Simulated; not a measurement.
Start from KBr in the rock salt structure (space group Fm-3m, No. 225; a = 6.7055 Å). Axes: x, y, z lie along the cube axes.

Calculations: PBE/PAW, no spin-orbit coupling.

Base values:

| Property | Value |
|---|---|
| Pressure | 0.00 GPa |

One thing is altered: biaxial strain +2.50 %, plane normal [111], relaxed out of plane (Cartesian); in-plane vectors clamped, the third vector and the atoms free.

Problem. Predict the new energy relative to the base, out-of-plane strain and pressure.

Solution. The energy grows by 2.9 meV/atom; the out-of-plane strain comes out as -2.49 %; the pressure (mean of the normal stresses, compression positive) goes from zero to -0.32 GPa.

No phonon test of stability was made.
